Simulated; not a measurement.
Consider Bi₂Se₃ (space group R-3m, No. 166; a = 4.145 Å, c = 29.266 Å (hexagonal axes)).

The values are results of r2SCAN+rVV10 (PAW; 500 eV plane waves; no SOC), not measurements.

Before the change:

| Quantity | Result |
|---|---|
| Gap between the host's bands | 0.60 eV |

Modification: 1.45 holes added to each primitive cell (five atoms), a density of 1.0×10^22 cm⁻³, with a uniform compensating background at fixed cell and a 300 K Fermi–Dirac width.

### Question
Predict the new Fermi level from band edge, largest internal atomic displacement and gap between the host's bands.

### Answer
The Fermi level relative to the doped band's edge (positive inside the band; to 0.05 eV) is +0.75 eV; the largest internal atomic displacement is 0.045 Å; the gap between the host's bands rises by 0.236 eV to 0.83 eV.

Charged cell with a jellium background: band edges are those of the host's band count, energies are not comparable with the neutral cell, and many-body gap narrowing is missing. Spin-orbit coupling, missing from these runs, inverts the band edges at Γ in real Bi₂Se₃, so the gaps here are those of the uninverted scalar-relativistic bands. No phonon test of stability was made.
